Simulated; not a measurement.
Functionals compared on monolayer 1H MoS2, in the program (plane waves, PAW). The structure was relaxed with PBE; the other rows are single points on it. Cutoff 420 eV (500 eV for r2SCAN). HSE06 used the coarser mesh 6x6x1.

Set-up: 3 atoms; mesh 12x12x1; 0.025 eV smearing; dipole correction on; all atoms relaxed; held to the start's symmetry, so lower structures may exist; no spin, no spin-orbit, no U. These notes are the PBE run's.

| functional | gap of the slab on its k-mesh (eV) | highest filled level below the top vacuum level (eV) | rough cost of the single point |
|---|---|---|---|
| PBE | 1.66 | 5.94 | – |
| LDA | ? | ? | around 8 core-seconds (rough) |
| PBEsol | 1.65 | 5.98 | about 9 core-seconds (a rough figure) |
| r2SCAN | 1.74 | 6.13 | about 19 core-seconds (a rough figure) |

Q: Complete the blanks.

A: 
- LDA, gap of the slab on its k-mesh (eV): 1.65
- LDA, highest filled level below the top vacuum level (eV): 6.18

The program is a code for electronic structure.
